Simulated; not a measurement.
Start from GaAs in the zinc blende structure (space group F-43m, No. 216; a = 5.6594 Å).

The other end (x = 1) is AlAs in the zinc blende structure (space group F-43m, No. 216): 22.84 Å³/atom, gap 1.34 eV.

Computed with PBEsol (plane waves to 420 eV, PAW, spin-orbit coupling left out), earlier PAW set.

Before the change:

The volume per atom is 22.66 Å³ and the hole mass is 0.025, 0.34, 0.34 mₑ (at Γ).

Modification: Al replaces 25.0 % of the Ga, ordered in a cell of 8 atoms (starting symmetry P-43m) and fully relaxed.

Starting cell:

```
AlGa3As4
1.0
   -5.66317     0.00000     0.00000
    0.00000    -5.66317     0.00000
    0.00000     0.00000     5.66317
As Ga Al
4 3 1
Direct
  0.25000   0.25000   0.75000
  0.75000   0.25000   0.25000
  0.25000   0.75000   0.25000
  0.75000   0.75000   0.75000
  0.00000   0.00000   0.00000
  0.50000   0.00000   0.50000
  0.00000   0.50000   0.50000
  0.50000   0.50000   0.00000
```

### Question
What happens to the volume per atom and hole mass?

### Answer
The volume per atom grows by 0.05 Å³ (22.66 Å³ → 22.71 Å³); the hole mass (degenerate bands, along [100]) goes from 0.025, 0.34, 0.34 mₑ (at Γ) to 0.047, 0.39, 0.39 mₑ (at Γ).

These are small ordered cells, not random alloys; other orderings at the same x differ. Effective masses come from finite differences of ±0.01 Å⁻¹. Whether these cells are dynamically stable was not tested.

The program is an electronic-structure code.
